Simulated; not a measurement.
A self-consistent single point of Al2ZnO4 (Fd-3m, 14 atoms in the cell) with the unnamed code.

Computed with HSE06, PAW files made with PBE (plane waves; the unnamed code).

```yaml
crystal:
  lattice:
    - [0.00000, 4.11798, 4.11798]
    - [4.11798, 0.00000, 4.11798]
    - [4.11798, 4.11798, 0.00000]
  atoms:
    - { symbol: Al, position: [0.62500, 0.62500, 0.62500] }
    - { symbol: Al, position: [0.12500, 0.62500, 0.62500] }
    - { symbol: Al, position: [0.62500, 0.62500, 0.12500] }
    - { symbol: Al, position: [0.62500, 0.12500, 0.62500] }
    - { symbol: Zn, position: [0.25000, 0.25000, 0.25000] }
    - { symbol: Zn, position: [0.00000, 0.00000, 0.00000] }
    - { symbol: O, position: [0.38929, 0.83213, 0.38929] }
    - { symbol: O, position: [0.86071, 0.86071, 0.86071] }
    - { symbol: O, position: [0.83213, 0.38929, 0.38929] }
    - { symbol: O, position: [0.86071, 0.86071, 0.41787] }
    - { symbol: O, position: [0.38929, 0.38929, 0.83213] }
    - { symbol: O, position: [0.41787, 0.86071, 0.86071] }
    - { symbol: O, position: [0.38929, 0.38929, 0.38929] }
    - { symbol: O, position: [0.86071, 0.41787, 0.86071] }
```

Reference input (self-consistent single point, DFT, HSE06, plane waves, PAW files made with PBE): basis.ecutwfc = 30.9 Ry; kpoints.mp_grid.grid = 3 3 3; hamiltonian.xc = hse06; hamiltonian.pseudopotentials = {kind: paw} (the program's default PAW files); scf.occupations.method = fixed. This run's input differs from it in these lines:

Unnamed-code input:
```diff
@@ -22,3 +22,3 @@
 basis:
-  ecutwfc: 30.9 Ry
+  ecutwfc: 35.6 Ry
 kpoints:
```

Log, with long lists cut:

```
   [... inner SCF lines left out ...]
SCF 1 stopped early in 6 iterations: F = -13344.252160 eV  dr2 = 7.03e-4
Functional: x = pbe(κ = 0.804, μ = 0.2195149727645171) + 0.25 (exact − pbe) at short range (hse, ω = 0.20786987370883472 Å⁻¹), c = pbe(β = 0.06672455060314922); HSE06 as pw.x's `hse` composes it (authors' and Libxc's form: `xc: wpbeh`)
Exchange kernel: α = 0.2500, screened, ω = 0.2079 Å⁻¹, Wigner–Seitz truncation, v(0) = 1036.6985 eV·Å³, q-mesh 3×3×3, nearest image of the exchange supercell L = 17.47 Å, pair-density grid 32×32×32, without the augmentation charges, whose exchange [...]
SCF 2 stopped early in 7 iterations: F = -13345.199538 eV  dr2 = 5.18e-6
hybrid outer 1: dexx = +4.117e-2 eV, tail = 1.27e-4 eV
Exchange kernel: α = 0.2500, screened, ω = 0.2079 Å⁻¹, Wigner–Seitz truncation, v(0) = 1036.6985 eV·Å³, q-mesh 3×3×3, nearest image of the exchange supercell L = 17.47 Å, pair-density grid 32×32×32, without the augmentation charges, whose exchange [...]
SCF 3 converged in 5 iterations: F = -13345.198359 eV  dr2 = 6.08e-9
hybrid outer 2: dexx = +1.795e-6 eV, tail = 4.70e-8 eV, Δε = 6.04e-3 eV (about 1.52e-4 eV left of the loop's levels), ΔF = 1.24e-3 eV/Å (tail 3.72e-4)
hybrid SCF converged: 2 outer / 12 inner (+6 warm-up), last move |dexx| = 1.79e-6 eV, tail = 4.70e-8 eV
Stability not checked (fock_operator)
Free energy (F): -13345.198359 eV
Frozen-core exchange: fock
Internal energy: -13345.198359 eV  (E = F + TS)
E sigma→0 (E₀):  -13345.198359 eV
Fermi energy:    5.463618 eV
--- Forces (eV/Å), atoms counted from 1 ---
  atom   1  Al    -0.00000000     0.00000000     0.00000000
  atom   2  Al     0.00000000     0.00000000     0.00000000
  atom   3  Al    -0.00000000     0.00000000    -0.00000000
  atom   4  Al     0.00000000    -0.00000000     0.00000000
   [... lines left out ...]
  atom  14  O      0.15270622    -0.15270622     0.15270622
--- Stress (GPa, compression-positive) ---
      -11.139946       0.000000       0.000000
        0.000000     -11.139946       0.000000
        0.000000      -0.000000     -11.139946
  P = ⅓ Tr σ = -11.1399 GPa (-111.399 kbar)
  The stress holds the Pulay correction. Without it, at fixed plane waves, as pw.x and ABINIT print it: P = -11.2042 GPa
```

The run converged, with 18 iterations in all over 3 SCF loops. Against the reference run the free energy drops by 1.9 meV/atom, the pressure hardly changes (-11.15 to -11.14 GPa), the largest force stays at 0.264 eV/Å and the gap on the mesh moves little (5.509 to 5.511 eV).

The starting cell comes from a database of computed structures (which also holds hypothetical and non-ambient phases and stackings), without a prior relaxation at this level. Its lattice was rescaled by a random factor within 2.5 % of one. The unnamed code's pressure includes its estimate of the finite-basis (Pulay) stress.

Cost on one core of a shared machine: roughly 60 s.
